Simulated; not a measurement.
# Sn interstitial (orthorhombic SnSe host)

The numbers are results of PBE-D3(BJ), PAW (plane waves to 420 eV), not measurements. A supercell of 72 sites (1×3×3 repeats of a cell of 8 atoms) was used; the energies come from a 2×2×2 shifted sampling of its zone. Site at the start: void with 4Se3Sn nearest. Finite-size correction: monopole term and site-potential alignment. Dielectric constants: PBE linear response of the host. Host gap at this level: 0.42 eV. These values are not converged in cell size to better than tenths of an eV. PBE underestimates the host's gap, which shifts levels and can delocalise carriers. Spin–orbit coupling is left out, which matters for these heavy elements. Each state is the lowest found from its start.

Formation energies E_f are given with the Fermi level at the valence-band maximum. Chemical conditions: Se-rich (Δμ(Sn) = -0.92 eV; only phases computed here count, gases as isolated molecules at 0 K); Sn-rich (Δμ(Sn) = 0.00 eV; only phases computed here count, gases as isolated molecules at 0 K). Reference phases: Sn: beta tin.

In at least one state atoms left their starting sites on relaxation (a large move, or an atom on the emptied site), so the name describes the start.

The name describes the start; the neighbours show where the atoms ended.

Charges with a result: +2, +1, 0. Others weren't obtained, and one of them could lie lower, also by skipping a charge.

```
charge         moment (μB)  point group  largest move off a lattice site (Å)  neighbours of the last Sn atom of the defect at the end (Å)  image correction with alignment (eV)  E_f, Se-rich (eV)  E_f, Sn-rich (eV)
------  ------------------  -----------  -----------------------------------  -----------------------------------------------------------  ------------------------------------  -----------------  -----------------
+2      not spin-polarised           C1                                 1.21                  Se 2.70, Se 2.75, Se 2.77, Sn 2.86, Sn 3.02                                  0.51               2.58               1.66
+1†             fractional            –                                 1.27                  Se 2.69, Se 2.76, Se 2.79, Sn 2.84, Sn 2.99                                  0.23                  –                  –
0†      not spin-polarised            –                                 1.34         Se 2.71, Se 2.76, Se 2.81, Sn 2.83, Sn 2.97, Sn 3.31                                  0.00               3.45               2.53
```

† Not settled in this cell, so no level is given: charge +1: fractional moment, carriers not clearly localised, level within 0.1 eV of a band edge or past it; charge 0: carriers not clearly localised, level within 0.1 eV of a band edge or past it.

Point groups are those of the whole cell at tolerances of 0.03 and 0.1 Å ("near" where only the looser one holds); none is given for unsettled states.

Not the lowest form: the same atoms on another site or from another start ended lower, by 0.12 eV at charge +2.

Flagged in the runs: a host whose relaxation on this sampling wasn't shown to rest, a strain field that reaches the edge of the cell.
